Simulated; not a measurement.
## AlN, response to strain

The parent structure is AlN in the wurtzite structure (space group P6_3mc, No. 186; a = 3.114 Å, c = 4.983 Å). Axes: x lies along a and z along c of the hexagonal cell.

Strains are applied to the cell and any free atomic positions relax.

The values are results of PBEsol, no SOC, not measurements.

Notes on the quantities. energy relative to the base: free energy F; pressure: mean of the normal stresses, compression positive.

```json
[
 {"change": "base", "band gap": "4.09 eV", "energy relative to the base": "0 meV/atom", "shortest interatomic distance": "1.891 Å", "pressure": "0.01 GPa"},
 {"change": "tensor shear ε_xz = +1.00 %", "band gap": "4.07 eV", "energy relative to the base": "+1.4 meV/atom", "shortest interatomic distance": "1.888 Å", "pressure": "0.01 GPa"},
 {"change": "tensor shear ε_xz = +0.67 %", "band gap": "4.09 eV", "energy relative to the base": "+0.6 meV/atom", "shortest interatomic distance": "1.889 Å", "pressure": "0.01 GPa"},
 {"change": "tensor shear ε_xz = +2.00 %", "band gap": "4.02 eV", "energy relative to the base": "+5.8 meV/atom", "shortest interatomic distance": "1.885 Å", "pressure": "0.03 GPa"},
 {"change": "tensor shear ε_xz = +0.33 %", "band gap": "4.09 eV", "energy relative to the base": "+0.2 meV/atom", "shortest interatomic distance": "1.890 Å", "pressure": "0.01 GPa"},
 {"change": "tensor shear ε_xz = +1.67 %", "band gap": "4.04 eV", "energy relative to the base": "+4.0 meV/atom", "shortest interatomic distance": "1.886 Å", "pressure": "0.02 GPa"},
 {"change": "tensor shear ε_xz = +1.33 %", "band gap": "4.06 eV", "energy relative to the base": "+2.6 meV/atom", "shortest interatomic distance": "1.887 Å", "pressure": "0.02 GPa"}
]
```

No phonon test of stability was made.
